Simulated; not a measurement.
HgSe (P3₂21, No. 154, 6 atoms in the cell; start mp-1018722; a measured phase of this formula has another space group), treated with dielectric-dependent PBEsol hybrid (plane waves, PAW).

Run with plane-wave cutoff 460 eV, 6×6×4 k mesh (along the axes of the cell as run), Fermi–Dirac smearing 0.01 eV, exact-exchange fraction 0.074 as found, scalar-relativistic PAW data made under PBE.

Cell (relaxed with PBEsol):

```xyz
6
Lattice="3.6889 -2.1299 0.0012 3.6889 2.1299 0.0012 -0.0038 0.0000 9.6688" Properties=species:S:1:pos:R:3 pbc="T T T"
Hg     3.6889     0.7413     0.0012
Hg     1.2006     0.6953     6.4463
Hg     6.1736     0.6953     3.2250
Se     3.6871     0.1138     4.8356
Se     5.4348    -1.1207     1.6132
Se     1.9393    -1.1207     8.0580
```

Q: What does this level give for the band gap and smallest direct gap on the k points sampled?

A: 
* **band gap**: 0.89 eV (on the SCF k mesh)
* **smallest direct gap on the k points sampled**: 0.97 eV

Note: cell and atoms aren't relaxed at this level (pressure -0.3 GPa).

Spin–orbit coupling is not included; with these elements it can move the gap by several tenths of an eV or more.

Computed values are for the static lattice.

Cost on a shared machine: roughly 15 core-minutes.

A start named mp-… is a Materials Project structure, which need not be a measured phase.
